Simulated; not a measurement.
## A computed series for hypothetical fluorite TeO2: point defects

The parent structure is a 12-atom supercell of TeO2 in the fluorite structure (space group Fm-3m, No. 225; a = 5.335 Å; a hypothetical phase, not in the database extracts checked) at its relaxed geometry.

One neutral defect a cell, atoms relaxed at fixed cell.

The values are results of Kohn–Sham DFT with the r2SCAN functional, run with PAW and 500 eV plane waves, no spin-orbit coupling, not measurements.

| case | largest displacement of a host atom from its site in the perfect cell | pressure |
|---|---|---|
| perfect supercell | – | 0.0 GPa |
| Se on a O site, symmetric start | 0.15 Å | 25.3 GPa |
| Te vacancy, symmetric start | 0.16 Å | -18.1 GPa |
| O interstitial (started 2.31 Å from the nearest host atom), symmetric start | 0.19 Å | -6.9 GPa |

In so small a cell the defect repeats every few ångströms: this is an ordered compound, not a dilute defect. A case with no gap was solved on a k-mesh chosen for an insulator, which is coarse for it. The defect started on the symmetric site and kept its symmetry, so it may sit on a saddle. Starting moments died away, wholly or in part, for Se on a O site, Te vacancy and O interstitial (started 2.31 Å from the nearest host atom); another magnetic solution may exist.
